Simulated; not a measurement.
Band offsets of KCl less NaI at a (110) junction, both in the rock salt type on the lattice of NaI, plain interfaces, from a 7/7 superlattice relaxed at PBE. Every level ran on that geometry; hybrids on coarser meshes.

Values marked by level come from PBE (plane waves to 420 eV, PAW); r2SCAN (plane waves to 500 eV, PAW); HSE06 (plane waves to 420 eV, PAW). Geometries and values that name no level are of the first. No spin–orbit coupling; PBE gaps are too small against experiment; with elements this heavy it can move edges by tenths of an eV. Its k-point mesh 5×4×1, Fermi–Dirac width 0.01 eV. HSE06 ran on meshes of its own (4×3×4, 4×3×5, 4×3×1); its edges and gaps are taken over the mesh and over extra points off it, mostly where PBE has its edges.

| level | valence offset (eV) | conduction offset (eV) | alignment |
|---|---|---|---|
| PBE | -1.49 | -0.16 | type II |
| r2SCAN | -1.60 | -0.41 | type II |
| HSE06 edges, PBE line-up | [?] | [?] | [?] |
| HSE06 | [?] | [?] | – |

Task: Complete the blanks.

Result: 
- HSE06 edges, PBE line-up, valence offset (eV): -1.78
- HSE06 edges, PBE line-up, conduction offset (eV): -0.18
- HSE06 edges, PBE line-up, alignment: type II
- HSE06, valence offset (eV): -1.81
- HSE06, conduction offset (eV): -0.21

Against the last row, PBE's valence offset differs by +0.32 eV and its conduction offset by +0.05 eV (PBE less that row).
